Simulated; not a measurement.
Start of a relaxation of K(Ta,Nb)O3 alloy cell K2NbTaO6 (perovskite start), prepared with a machine-learned potential:

```
CELL_PARAMETERS angstrom
      4.06187     4.05445     0.00503
     -4.05732     4.04990    -0.00024
      0.00527     0.00478     8.12742
ATOMIC_POSITIONS crystal
  K  0.00947 0.00078 0.00697
  K  0.00916 0.00044 0.50689
  K  0.50746 0.50062 0.00701
  K  0.50750 0.50052 0.50674
  Nb 0.51488 0.99978 0.26305
  Nb 0.51470 0.00037 0.76311
  Ta 0.01353 0.49987 0.25804
  Ta 0.01342 0.50051 0.75806
  O  0.49415 0.00123 0.99773
  O  0.49383 0.00114 0.49763
  O  0.99301 0.50106 0.99824
  O  0.99276 0.50172 0.49820
  O  0.24081 0.74979 0.24846
  O  0.24142 0.74910 0.74886
  O  0.74347 0.25170 0.24873
  O  0.74344 0.25176 0.74857
  O  0.24130 0.25378 0.24855
  O  0.24091 0.25346 0.74874
  O  0.74296 0.75099 0.24919
  O  0.74310 0.75128 0.74925
```

Calculation: PBE (plane waves to 420 eV, PAW). No spin–orbit coupling; the runs are not spin-polarised. Its k-point mesh 4×4×3, Fermi–Dirac width 0.01 eV.

Held fixed: nothing of the cell; free forces relaxed under 0.03 eV/Å.

Problem. What does it relax into, and how much energy is released?

Solution. The energy falls by 0.046 eV, and the end has space group P1.

```
CELL_PARAMETERS angstrom
      4.05235     4.04555     0.00787
     -4.04430     4.03749    -0.00039
      0.00826     0.00749     8.09686
ATOMIC_POSITIONS crystal
  K  0.00765 0.00074 0.00586
  K  0.00765 0.00074 0.50586
  K  0.50551 0.50064 0.00582
  K  0.50551 0.50065 0.50582
  Nb 0.51724 0.00031 0.26437
  Nb 0.51723 0.00029 0.76437
  Ta 0.01595 0.50037 0.25730
  Ta 0.01594 0.50035 0.75730
  O  0.49431 0.00113 0.99661
  O  0.49432 0.00114 0.49661
  O  0.99273 0.50121 0.99864
  O  0.99272 0.50120 0.49865
  O  0.24181 0.74976 0.24925
  O  0.24180 0.74977 0.74924
  O  0.74190 0.24992 0.24928
  O  0.74191 0.24992 0.74930
  O  0.24169 0.25303 0.24941
  O  0.24170 0.25304 0.74941
  O  0.74186 0.75284 0.24946
  O  0.74186 0.75284 0.74946
```
